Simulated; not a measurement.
Se_Cd in zinc-blende CdSe: one set of geometries, relaxed with PBE, evaluated (PAW, plane waves to 420 eV, 500 eV under r2SCAN) with PBE, r2SCAN.

Cell and caveats: 64-site cell; 2×2×2 shifted k-points; start: the Cd site; charged states image-corrected; energies good to tenths of an eV; flagged in the runs: a strain field that reaches the edge of the cell.

```
quantity                                                    PBE  r2SCAN
---------------------------------------------------------  ----  ------
host gap (eV)                                              0.49       ?
ε(+1/0) above the VBM (eV)                                 0.24       ?
largest moment on one atom at charge +1 (μB)               0.26       ?
neutral formation energy against hcp Cd, trigonal Se (eV)  2.58       ?
```

Problem. Given the lower rungs, what does r2SCAN give?

Solution. 
- host gap (eV), r2SCAN: 0.97
- ε(+1/0) above the VBM (eV), r2SCAN: 0.30
- largest moment on one atom at charge +1 (μB), r2SCAN: 0.28
- neutral formation energy against hcp Cd, trigonal Se (eV), r2SCAN: 3.00

The program is a code for electronic structure.
